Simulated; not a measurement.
**What I → F does to hypothetical P6_3/mmc HgI2**

The reference is HgI₂ in the 2H-MoS2 type structure (space group P6_3/mmc, No. 194; a = 4.1546 Å, c = 14.3925 Å; a hypothetical phase, not in the database extracts checked).

Now apply this change: F takes the place of I on all its sites, then cell and atoms are relaxed.

Calculations: r2SCAN+rVV10 (PAW, no spin-orbit coupling). Γ-centred 11×11×4 mesh, Fermi–Dirac width 0.05 eV, for the changed cell.

```tsv
quantity	base	changed	shift
volume per atom	35.86 Å³	14.41 Å³	-21.45 Å³
density	7.01 g/cm³	9.17 g/cm³	+2.151 g/cm³
c/a ratio	3.464	2.477	-0.987
space group	P6_3/mmc (No. 194)	P6_3/mmc (No. 194)	–
shortest interatomic distance	306.4 pm	233.8 pm	-72.6 pm
band gap	0.66 eV	0.77 eV	+0.11 eV
gap character	indirect, K–Γ (38 % along) → M	indirect, K → Γ	–
smallest direct gap	0.75 eV	1.43 eV	+0.68 eV
width of the top valence band	0.53 eV	0.76 eV	+0.23 eV
```

Cost of the whole job for the changed cell (relaxation, final SCF and bands): about 7 core-minutes (a rough figure).

Spin-orbit coupling, missing from the scalar runs, can matter with Hg and I. Whether these cells are dynamically stable was not tested. As relaxed here, HgF2 is a hypothetical phase, not in the database extracts checked. HgF2 changed shape or symmetry markedly on relaxing and may have left the parent's structure type.
